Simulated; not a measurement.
## PbTiO3: Pd on a Pb site

The parent structure is a 10-atom supercell of PbTiO$_{3}$ (space group P4mm, No. 99; a = 3.859 Å, c = 4.269 Å) at its relaxed geometry.

The change: a neutral Pd on a Pb site, atoms relaxed at fixed cell, starting from a slightly rattled geometry.

Computed with PBEsol (PAW, spin-orbit coupling left out), earlier PAW set. k-mesh 6×6×6 (Γ-centred); smearing 0.01 eV (Fermi–Dirac).

| quantity | base | changed | shift |
|---|---|---|---|
| pressure | 0.0 GPa | 5.1 GPa | +5.1 GPa |
| largest displacement of a host atom from its site in the perfect cell | – | 0.07 Å | – |
| shift of the substituted atom off its lattice site | – | 1.36 Å | – |

Final structure:

```yaml
crystal:
  lattice:
    - [3.85890, -3.85890, 0.00000]
    - [0.00000, 3.85890, -4.26915]
    - [0.00000, 3.85890, 4.26915]
  atoms:
    - { symbol: Ti, position: [0.50100, 0.27652, 0.72409] }
    - { symbol: Ti, position: [0.50003, 0.77545, 0.22309] }
    - { symbol: Pd, position: [0.00116, 0.85192, 0.14885] }
    - { symbol: Pb, position: [0.99853, 0.51248, 0.48343] }
    - { symbol: O, position: [0.50327, 0.07948, 0.92569] }
    - { symbol: O, position: [0.49871, 0.57466, 0.42092] }
    - { symbol: O, position: [0.51499, 0.08555, 0.42868] }
    - { symbol: O, position: [0.48717, 0.57332, 0.91308] }
    - { symbol: O, position: [0.00076, 0.08561, 0.42859] }
    - { symbol: O, position: [0.00077, 0.57324, 0.91315] }
```

The magnetic state is the one reached from the starting moments; the real material's order can differ, and small cells can't hold many antiferromagnetic ones. The cell is small, so the values are those of an ordered compound at a high defect concentration; dilute-limit values will differ. Starting moments died away, wholly or in part, for Pd on a Pb site; another magnetic solution may exist. Spin-polarised in the final run: Pd on a Pb site; the other runs are not. The defect cell is spin-polarised and ends with 0.0 μB.
